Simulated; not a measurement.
Charge-transition levels above the valence-band maximum in zinc-blende BP (eV), each charge state at its own geometry relaxed with PBE and evaluated with PBE, r2SCAN. Host gaps: PBE 1.25 eV, r2SCAN 1.42 eV. Cell and caveats: 64-site cell; 2×2×2 shifted k-points; charged states image-corrected; finite-size errors of tenths of an eV; flagged in the runs: for some of the defects a doubtful potential alignment, a strain field that reaches the edge of the cell.

| defect | PBE | r2SCAN |
|---|---|---|
| H interstitial started at a bond centre (+1/0) | 0.56 | 0.62 |
| O on the P site (+1/0) | 0.43 | 0.44 |
| H interstitial started in the void with 4P nearest (+1/0) | 0.56 | 0.62 |
| O on the P site (broken-bond start) (+1/0) | 0.43 | 0.44 |
| H interstitial started on P (+1/0) | 0.56 | 0.62 |
| H interstitial started in the void with 4B nearest (+1/0) | 0.57 | 0.63 |

PBE less r2SCAN: over the 6 rows with both numbers (drawn at random from the settled rows of this host; unsettled states are left out), mean -0.04 eV, median -0.06 eV, mean size 0.04 eV, from -0.06 to -0.01 eV. The rows are different starts of only two defects, interstitial H and O on the P site, and the starts of each end at nearly the same level, so these figures rest on two independent comparisons, not six.
